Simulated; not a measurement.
**ZnO, response to strain**

Start from ZnO in the wurtzite structure (space group P6_3mc, No. 186).

```cif
data_O2Zn2
_chemical_formula_sum 'Zn2 O2'
_space_group_name_H-M_alt 'P63mc'
_space_group_IT_number 186
_space_group_name_Hall 'P 6c -2c'
_cell_length_a 3.22996
_cell_length_b 3.22996
_cell_length_c 5.21438
_cell_angle_alpha 90.000
_cell_angle_beta 90.000
_cell_angle_gamma 120.000
loop_
_atom_site_label
_atom_site_type_symbol
_atom_site_symmetry_multiplicity
_atom_site_Wyckoff_symbol
_atom_site_fract_x
_atom_site_fract_y
_atom_site_fract_z
_atom_site_occupancy
Zn1 Zn 2 b 0.33333 0.66667 0.00154 1
O1 O 2 b 0.33333 0.66667 0.38046 1
```

Strains are applied to the cell and any free atomic positions relax.

Computed with DFT with PBEsol, PAW potentials and a 420 eV plane-wave cutoff, no spin-orbit coupling.

Notes on the quantities. pressure: mean of the normal stresses, compression positive.

```
isotropic strain (%)  pressure (GPa)
--------------------  --------------
-3                              16.2
-2.4                            12.4
-1.8                               ?
-1.2                             5.7
-0.6                             2.7
0                                0.0
```

Task: Fit P = P₀ − Bδ + Cδ² with δ = (1 + ε)³ − 1 to the rows shown and predict the withheld row.

Result: Least squares on the printed values gives P₀ = 0.0 GPa, B = 142 GPa (at held cell shape), C = 498 GPa (largest residual 0.0 GPa); this predicts 8.9 GPa, and the run gives 8.9 GPa, in agreement.

No phonon test of stability was made.
